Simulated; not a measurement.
Worked example: self-consistent single point of BaGaGeH (P3m1, 4 atoms in the cell) in the unnamed code.

Method of the run: PBEsol, default PAW files made with PBE (plane waves; the unnamed code).

The change in words: lattice scaled by 0.98; kpoints.mp_grid.grid: 7 7 5 → 5 5 4. Reference geometry:
```xyz
4
Lattice="4.3999 0.0000 0.0000 -2.2000 3.8105 0.0000 0.0000 0.0000 5.2959" Properties=species:S:1:pos:R:3 pbc="T T T"
Ba     0.0000     2.5403     0.0501
Ga     0.0000     0.0000     2.9156
Ge     2.2000     1.2701     2.3639
H      0.0000     0.0000     4.6762
```

Reference input (self-consistent single point, DFT, PBEsol, plane waves, default PAW files made with PBE): basis.ecutwfc = 420 eV; kpoints.mp_grid.grid = 7 7 5; hamiltonian.xc = pbesol; hamiltonian.pseudopotentials = {kind: paw} (the program's default PAW files); scf.occupations.method = gaussian; scf.occupations.width = 0.136 eV. This run's input differs from it in these lines:

Unnamed-code input:
```diff
@@ -2,5 +2,5 @@
   lattice:
-    - [4.399930, 0.000000, 0.000000]
-    - [-2.199965, 3.810451, 0.000000]
-    - [0.000000, 0.000000, 5.295908]
+    - [4.311931, 0.000000, 0.000000]
+    - [-2.155966, 3.734242, 0.000000]
+    - [0.000000, 0.000000, 5.189990]
   atoms:
@@ -13,3 +13,3 @@
 kpoints:
-  mp_grid: { grid: [7, 7, 5] }
+  mp_grid: { grid: [5, 5, 4] }
 hamiltonian:
```

Output (repeated stretches shortened):

```
SCF iter   1: F=—  HF=-13877.135766 eV  |F-HF|=—  |Δ(HF+E_count)|=         —  Δρ=4.35e-3  dr2=1.44e-2  ethr=1.77e-3  ⟨swp⟩=6.9  Hψ=1908  notcnv=0
all-band conjugate gradients solve this SCF's bands
preconditioner: auto → Resta (q_TF=auto, 2.392 Å⁻¹)
SCF iter   2: F=—  HF=-13877.130483 eV  |F-HF|=—  |Δ(HF+E_count)|=   5.28e-3  Δρ=2.00e-3  dr2=3.40e-3  ethr=3.79e-5  ⟨swp⟩=2.5  Hψ=643  notcnv=0
   [... lines left out ...]
SCF iter   4: F=—  HF=-13877.129662 eV  |F-HF|=—  |Δ(HF+E_count)|=   4.77e-6  Δρ=9.35e-5  dr2=9.45e-6  ethr=1.88e-7  ⟨swp⟩=2.3  Hψ=647  notcnv=0
SCF iter   5: F=—  HF=-13877.129664 eV  |F-HF|=—  |Δ(HF+E_count)|=   2.95e-6  Δρ=6.27e-5  dr2=2.49e-6  ethr=2.49e-8  ⟨swp⟩=2.0  Hψ=698  notcnv=0
SCF iter   6: F=—  HF=-13877.129662 eV  |F-HF|=—  |Δ(HF+E_count)|=   2.02e-6  Δρ=1.23e-5  dr2=1.36e-7  ethr=6.55e-9  ⟨swp⟩=2.0  Hψ=698  notcnv=0
SCF iter   7: F=-13877.129662 eV  HF=-13877.129662 eV  |F-HF|=4.03e-8  |Δ(HF+E_count)|=   4.81e-8  Δρ=5.73e-6  dr2=2.21e-8  ethr=2.63e-10  ⟨swp⟩=5.1  Hψ=1805  notcnv=0
SCF 1 converged in 7 iterations: F = -13877.129662 eV  dr2 = 2.21e-8
Free energy (F): -13877.129662 eV
Internal energy: -13877.128379 eV  (E = F + TS)
E sigma→0 (E₀):  -13877.129020 eV
Entropy (-TS):   -0.001284 eV (-0.321 meV/atom)
Fermi energy:    8.818605 eV
--- Forces (eV/Å), atoms counted from 1 ---
  atom   1  Ba     0.00000000    -0.00000000    -0.10804586
  atom   2  Ga    -0.00000000     0.00000000     0.01136599
  atom   3  Ge     0.00000000    -0.00000000     0.06947160
  atom   4  H      0.00000000    -0.00000000     0.02720909
--- Stress (GPa, compression-positive) ---
       -0.471451      -0.000000      -0.000000
       -0.000000      -0.471451       0.000000
       -0.000000       0.000000      -1.502518
  P = ⅓ Tr σ = -0.8151 GPa (-8.151 kbar)
  The stress holds the Pulay correction. Without it, at fixed plane waves, as pw.x and ABINIT print it: P = -0.8514 GPa
```

The run converged in 7 iterations. Against the reference run the free energy falls by 10.1 meV/atom, the pressure goes from -3.36 to -0.82 GPa and the largest force goes from 0.116 to 0.108 eV/Å.

The starting cell comes from a database of computed structures (which also holds hypothetical and non-ambient phases and stackings), without a prior relaxation at this level. Its lattice was rescaled by up to half a per cent. One atom was moved a little off its site on purpose. For this run, on top of that: lattice scaled by 0.98. The unnamed code's pressure includes its estimate of the finite-basis (Pulay) stress.
